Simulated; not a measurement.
Subject: the energy change from cell B to cell A (4 Al replaced by Ga). Reaction: cell B + 4 Ga (Cmce) → cell A + 4 Al (fcc). Negative: the products are lower in energy.

Cell A: a periodic stack of composition Al68Ga4, 2.82 g/cm³, with two symmetric tilt grain boundaries in fcc Al, at z = 0 and z = 1/2, and Ga on half of the sites in the boundary plane z = 0, with a, b and their angle held at those of Al (fcc, Fm-3m); spin state with PBE: run without spin, k-point mesh 5×4×2.
```
CELL_PARAMETERS angstrom
      8.08113     0.00000     0.00000
      0.00000     9.03498     0.00000
      0.00000     0.00000    17.04825
ATOMIC_POSITIONS crystal
  Ga 0.25000 0.77549 0.00000
  Al 0.25000 0.10307 0.08987
  Al 0.00000 0.89625 0.14959
  Ga 0.75000 0.77549 0.00000
  Al 0.75000 0.10307 0.08987
  Al 0.50000 0.89625 0.14959
  Al 0.00000 0.60307 0.08987
  Al 0.25000 0.39625 0.14959
  Al 0.25000 0.70104 0.19512
  Al 0.00000 0.50125 0.25136
  Al 0.50000 0.60307 0.08987
  Al 0.75000 0.39625 0.14959
  Al 0.75000 0.70104 0.19512
  Al 0.50000 0.50125 0.25136
  Al 0.00000 0.20104 0.19512
  Al 0.25000 0.00125 0.25136
  Al 0.25000 0.30184 0.30839
  Al 0.00000 0.10780 0.35374
  Al 0.50000 0.20104 0.19512
  Al 0.75000 0.00125 0.25136
  Al 0.75000 0.30184 0.30839
  Al 0.50000 0.10780 0.35374
  Al 0.00000 0.80184 0.30839
  Al 0.25000 0.60780 0.35374
  Al 0.25000 0.89778 0.41251
  Al 0.00000 0.71576 0.50000
  Al 0.50000 0.80184 0.30839
  Al 0.75000 0.60780 0.35374
  Al 0.75000 0.89778 0.41251
  Al 0.50000 0.71576 0.50000
  Al 0.00000 0.39778 0.41251
  Al 0.25000 0.21576 0.50000
  Ga 0.00000 0.27549 0.00000
  Al 0.50000 0.39778 0.41251
  Al 0.75000 0.21576 0.50000
  Ga 0.50000 0.27549 0.00000
  Al 0.00000 0.97549 0.00000
  Al 0.50000 0.97549 0.00000
  Al 0.25000 0.47549 0.00000
  Al 0.75000 0.47549 0.00000
  Al 0.00000 0.01523 0.50000
  Al 0.50000 0.01523 0.50000
  Al 0.25000 0.51523 0.50000
  Al 0.75000 0.51523 0.50000
  Al 0.25000 0.10307 0.91013
  Al 0.00000 0.89625 0.85041
  Al 0.75000 0.10307 0.91013
  Al 0.50000 0.89625 0.85041
  Al 0.00000 0.60307 0.91013
  Al 0.25000 0.39625 0.85041
  Al 0.25000 0.70104 0.80488
  Al 0.00000 0.50125 0.74864
  Al 0.50000 0.60307 0.91013
  Al 0.75000 0.39625 0.85041
  Al 0.75000 0.70104 0.80488
  Al 0.50000 0.50125 0.74864
  Al 0.00000 0.20104 0.80488
  Al 0.25000 0.00125 0.74864
  Al 0.25000 0.30184 0.69161
  Al 0.00000 0.10780 0.64626
  Al 0.50000 0.20104 0.80488
  Al 0.75000 0.00125 0.74864
  Al 0.75000 0.30184 0.69161
  Al 0.50000 0.10780 0.64626
  Al 0.00000 0.80184 0.69161
  Al 0.25000 0.60780 0.64626
  Al 0.25000 0.89778 0.58749
  Al 0.50000 0.80184 0.69161
  Al 0.75000 0.60780 0.64626
  Al 0.75000 0.89778 0.58749
  Al 0.00000 0.39778 0.58749
  Al 0.50000 0.39778 0.58749
```

Cell B: a periodic stack of composition Al72, 2.61 g/cm³, with the same two grain boundaries in pure Al, unstrained in plane, with a, b and their angle held at those of Al (fcc, Fm-3m); spin state with PBE: run without spin, k-point mesh 5×4×2.
```xyz
72
Lattice="8.0811 0.0000 0.0000 0.0000 9.0350 0.0000 0.0000 0.0000 16.9160" Properties=species:S:1:pos:R:3 pbc="T T T"
Al     2.0203     7.0999    16.9160
Al     2.0203     0.9439     1.4879
Al     0.0000     8.0781     2.4907
Al     6.0609     7.0999    16.9160
Al     6.0609     0.9439     1.4879
Al     4.0406     8.0781     2.4907
Al     0.0000     5.4614     1.4879
Al     2.0203     3.5606     2.4907
Al     2.0203     6.3243     3.2591
Al     0.0000     4.5175     4.2290
Al     4.0406     5.4614     1.4879
Al     6.0609     3.5606     2.4907
Al     6.0609     6.3243     3.2591
Al     4.0406     4.5175     4.2290
Al     8.0811     1.8069     3.2591
Al     2.0203     0.0000     4.2290
Al     2.0203     2.7106     5.1989
Al     0.0000     0.9569     5.9673
Al     4.0406     1.8069     3.2591
Al     6.0609     0.0000     4.2290
Al     6.0609     2.7106     5.1989
Al     4.0406     0.9569     5.9673
Al     0.0000     7.2281     5.1989
Al     2.0203     5.4744     5.9673
Al     2.0203     8.0911     6.9701
Al     0.0000     6.4526     8.4580
Al     4.0406     7.2281     5.1989
Al     6.0609     5.4744     5.9673
Al     6.0609     8.0911     6.9701
Al     4.0406     6.4526     8.4580
Al     0.0000     3.5736     6.9701
Al     2.0203     1.9351     8.4580
Al     8.0811     2.5824    16.9160
Al     4.0406     3.5736     6.9701
Al     6.0609     1.9351     8.4580
Al     4.0406     2.5824    16.9160
Al     8.0811     8.9095     0.0000
Al     4.0406     8.9095     0.0000
Al     2.0203     4.3921     0.0000
Al     6.0609     4.3921     0.0000
Al     8.0811     0.1254     8.4580
Al     4.0406     0.1254     8.4580
Al     2.0203     4.6429     8.4580
Al     6.0609     4.6429     8.4580
Al     2.0203     0.9439    15.4281
Al     8.0811     8.0781    14.4253
Al     6.0609     0.9439    15.4281
Al     4.0406     8.0781    14.4253
Al     8.0811     5.4614    15.4281
Al     2.0203     3.5606    14.4253
Al     2.0203     6.3243    13.6569
Al     8.0811     4.5175    12.6870
Al     4.0406     5.4614    15.4281
Al     6.0609     3.5606    14.4253
Al     6.0609     6.3243    13.6569
Al     4.0406     4.5175    12.6870
Al     0.0000     1.8069    13.6569
Al     2.0203     9.0350    12.6870
Al     2.0203     2.7106    11.7171
Al     8.0811     0.9569    10.9487
Al     4.0406     1.8069    13.6569
Al     6.0609     9.0350    12.6870
Al     6.0609     2.7106    11.7171
Al     4.0406     0.9569    10.9487
Al     8.0811     7.2281    11.7171
Al     2.0203     5.4744    10.9487
Al     2.0203     8.0911     9.9459
Al     4.0406     7.2281    11.7171
Al     6.0609     5.4744    10.9487
Al     6.0609     8.0911     9.9459
Al     8.0811     3.5736     9.9459
Al     4.0406     3.5736     9.9459
```

Reference: Al (fcc, Fm-3m), 4 atoms in the cell, the relaxed perfect crystal repeated, atoms not moved again, k-point mesh 5×4×40 on the run's own vectors.

Reference: Ga (Cmce), 4 atoms in the cell, k-point mesh 16×16×14 on the run's own vectors. Conventional cell: a = 4.5931 Å, b = 7.7357 Å, c = 4.5765 Å, α = β = γ = 90.00°.

Plane-wave PAW calculations with the program, its PAW set soft_1, cutoff 420 eV, 500 eV for r2SCAN. The structures are at rest with PBE, within the held lattices; other levels are single points on them. Neutral cells; Fermi-Dirac smearing of at most 0.10 eV in the solids, energies taken to zero width. The lattices are those relaxed with PBE or held as stated, so at other levels the solids can be strained, which adds to the spread. Larger cells are relaxed from a start prepared with the learned potential CHGNet, on a coarser mesh till forces fall under 0.03 eV/Å, which some starts already meet. A dispersion term (D3(BJ), or D4 for r2SCAN) was computed beside these levels and is taken off wherever the name lacks it. Space groups of crystals are read within 0.01 Å. No zero-point or thermal terms. The structures are the rest points that the relaxations reached, not proven lowest. No correction for cell size. Cell A has symmetry Amm2 within 0.02 Å and got no random move, so less symmetric positions, which may lie lower, weren't tried. Cell B has symmetry Cmcm within 0.02 Å and got no random move, so less symmetric positions, which may lie lower, weren't tried.

What is the computed value (r2SCAN)?

0.04 eV, for cell B + 4 Ga (Cmce) → cell A + 4 Al (fcc).

How does the value move with the functional?


| Method | value (eV) | less r2SCAN |
|---|---|---|
| PBE | -0.31 | -0.35 |

The levels shown span 0.35 eV, from PBE (-0.31) to r2SCAN (0.04).
